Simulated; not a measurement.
Calculation: PBE (plane waves to 420 eV, PAW).

Host crystal: monoclinic ZrO2, with a band gap (PBE, scalar-relativistic without spin-orbit coupling).

Planar average of the electrostatic potential across the slab, in eV from the highest filled level, for Au on the 1x1 (100) surface of monoclinic ZrO2 (cut with top plane 2 O), one in a 1x1 cell, started at the site 'top O':

```
z (Å)  V (eV)
-----  ------
5.51     5.93
5.80     5.93
6.09     5.93
6.38     5.93
6.67     5.93
6.96     5.93
7.25     5.92
7.54     5.92
7.83     5.91
8.12     5.88
8.41     5.80
8.70     5.58
8.99     5.01
9.28     2.80
9.57    -0.45
9.86    -2.97
10.15   -4.88
10.44   -7.19
10.73   -9.76
11.02  -10.49
11.31   -9.73
11.60   -7.37
11.89   -6.59
12.18   -6.74
12.47   -8.56
12.76  -10.49
13.05  -10.49
13.34   -8.89
13.63   -6.21
13.92   -4.00
14.21   -2.82
14.50   -2.85
14.79   -2.82
15.08   -4.03
15.37   -6.24
15.66   -8.92
15.95  -10.38
16.24   -9.92
16.53   -8.14
16.82   -7.01
17.11   -6.96
17.40   -7.05
17.69   -8.82
17.98   -9.96
18.27  -10.05
18.56   -7.80
18.85   -5.56
19.14   -3.88
19.43   -2.56
19.72   -1.29
20.01   -0.16
20.30    0.04
20.59    0.77
20.88    2.39
21.17    4.20
21.46    5.03
21.75    5.34
22.04    5.48
22.33    5.54
22.62    5.56
22.91    5.58
23.20    5.58
23.49    5.58
23.78    5.58
24.07    5.58
24.36    5.59
24.65    5.59
```

Slab: 25 atoms, 9.4 Å thick at the start under the adsorbate (thin: gaps and levels are the slab's own); k 4x4x1, smearing 0.01 eV, dipole-corrected; 12 atoms held, the rest relaxed; no symmetry held; spin-polarised, ending with about 1.0 μB a cell; orders that need a larger cell were not tried, no spin-orbit, no U, no dispersion correction. At the end it is bonded to O + 2 Zr. In PBE it is, or lies within 0.03 eV of, the lowest of the starts that converged.

Q: The surface cell has an area of 28.19 Å². What dipole along the normal does the step between the two vacuum levels imply?

A: the top vacuum level lies 0.34 eV below the bottom one; p = −ε₀ A ΔV (ε₀ = 0.005526 e/(V·Å)) gives 0.05 e·Å a cell.
